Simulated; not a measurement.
CuCl under a change: tensor shear ε_xz = +0.69 %

Take CuCl in the wurtzite structure (space group P6_3mc, No. 186; a = 3.716 Å, c = 6.184 Å) as the base. Axes: x lies along a and z along c of the hexagonal cell.

One thing is altered: a pure shear with ε_xz = ε_zx = 0.0069, atoms relaxed at fixed cell.

Level of theory: PBEsol, PAW, 420 eV (no spin-orbit coupling). k-mesh 10×10×6 (Γ-centred); smearing 0.05 eV (Fermi–Dirac).

The space group becomes Cc (No. 9) (base: P6_3mc (No. 186)) and the shortest interatomic distance stays 2.273 Å. The energy is nearly the same and the pressure (mean of the normal stresses, compression positive) stays essentially unchanged (0.1 kbar against 0.0 kbar). The band gap stays 0.60 eV and the gap character stays direct at Γ. The electron mass becomes 0.19 mₑ along z, 0.22 mₑ across (at Γ) (base: 0.19 mₑ along c, 0.22 mₑ across (at Γ)) and the valence-band top at Γ (three highest levels, from the VBM) stays 0.00, 0.00, -0.06 eV. The stress (xx, yy, zz, yz, xz, xy; compression positive) is (0.01, 0.01, 0.00, 0.00, -0.15, 0.00) GPa.

Final structure:

```xyz
4
Lattice="3.7164 0.0000 0.0256 -1.8582 3.2185 -0.0128 0.0427 0.0000 6.1840" Properties=species:S:1:pos:R:3 pbc="T T T"
Cu     1.9021     1.0738     5.4007
Cu     0.0226     2.1447     2.2959
Cl     1.8729     1.0721     3.1280
Cl    -0.0066     2.1463     0.0231
```

The cells carry an imposed strain or load. Effective masses come from finite differences of ±0.01 Å⁻¹. Whether these cells are dynamically stable was not tested. No Hubbard U is applied. The final runs are not spin-polarised. This is not the structure that CuCl has at room temperature and ambient pressure. k-point labels follow each cell's own Brillouin zone.
